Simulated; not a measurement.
Band offset of SrTiO3/SrZrO3 (001) on SrTiO3 by the potential line-up, from a (001) superlattice of 5 unit cells of SrTiO3 and 4 of SrZrO3 (both in the cubic perovskite type), in-plane lattice that of SrTiO3; the cell holds Sr9O27Ti5Zr4 (SrZrO3 held in this type, which need not be the stable form; untilted and non-polar, as the cell's symmetry holds it, where a distortion can lie lower). Offsets are the edge of SrZrO3 less that of SrTiO3.

Values marked by level come from PBE (plane waves to 420 eV, PAW); HSE06 (plane waves to 420 eV, PAW). Geometries and values that name no level are of the first. Scalar-relativistic, without spin–orbit coupling; the runs are not spin-polarised; PBE gaps are too small against experiment. Its k-point mesh 6×6×1, Fermi–Dirac width 0.01 eV. HSE06 ran on meshes of its own (5×5×5); its edges and gaps are taken over the mesh and over extra points off it, mostly where PBE has its edges.

```
quantity (eV)                                        SrTiO3  SrZrO3
---------------------------------------------------  ------  ------
valence edge over the bulk's mean potential (HSE06)   4.827   5.244
conduction edge over the same (HSE06)                 8.103  10.067
```

In the superlattice the mean electrostatic potential energy in SrZrO3 lies -0.557 eV against that in SrTiO3 (PBE).

Q: Work out the offsets and the type of alignment.

A: Valence: 5.244 − (4.827) + (-0.557) = -0.140 eV. Conduction: 10.067 − (8.103) + (-0.557) = +1.407 eV. The junction is type I (straddling).
